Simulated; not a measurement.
# Generalised stacking-fault line: InP (zinc blende), {100} plane, cut in the gap of 1.49 Å between In and P layers, slip along 1/2<110> (one of the two unlike <110> directions of this polar plane)

The numbers are results of PBE (plane waves to 420 eV, PAW), not measurements.

One fault in a tilted periodic cell of 12 layers (17.880 Å high, held); atoms relax along the normal alone, which with the held height raises the peaks somewhat. Slip vector 4.214 Å long. k-points: Γ-centred 6×6×2 mesh; occupations: Fermi-Dirac, 0.050 eV; spin polarisation not allowed. No spin-orbit coupling.

(fraction of slip, γ (mJ/m²)): (0.000, 0); (0.083, 66); (0.167, 266); (0.250, 600); (0.333, 1049); (0.417, 1504); (0.500, 1686); (0.583, 1504); (0.667, 1050); (0.750, 600); (0.833, 266); (0.917, 66)

```yaml
highest_fault_energy_on_the_line: 1690 mJ/m² at 0.50 of the slip
inner minima (faults that can rest on this line): none on the points computed
steepest rise (ideal shear stress of rigid slip, from neighbouring points): 13 GPa
pressure_of_the_held_cell_at_the_peak: -0.80 GPa
```
